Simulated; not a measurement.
## SiC (zinc blende, 3C), cut as [100] wire, round, 0.84 nm across, 4 periods a cell, H-ended

Level of theory: PBE, support functions at accuracy medium on the grid of 420 eV (PAW).

Basis: localised support functions (accuracy medium) on a full density matrix. k-points: zone centre alone; occupations: fixed; spin polarisation not allowed. No spin-orbit coupling.

 The period along the axis is held at the bulk value.

Levels round the gap, from the highest filled one. The participation number counts the atoms that a level spreads over, the last column its weight on the ending.

```tsv
level	E (eV)	participation number	weight
filled, level 209	-0.47	68	0.18
filled, level 210	-0.44	67	0.19
filled, level 211	-0.42	79	0.17
filled, level 212	-0.42	79	0.17
filled, level 213	-0.38	39	0.15
filled, level 214	-0.38	39	0.15
filled, level 215	-0.09	51	0.15
filled, level 216	0.00	58	0.16
empty, level 217	3.12	87	0.19
empty, level 218	3.17	87	0.17
empty, level 219	3.41	108	0.30
empty, level 220	3.50	55	0.37
empty, level 221	3.65	111	0.31
empty, level 222	3.65	111	0.31
empty, level 223	3.81	72	0.20
empty, level 224	3.81	72	0.20
```
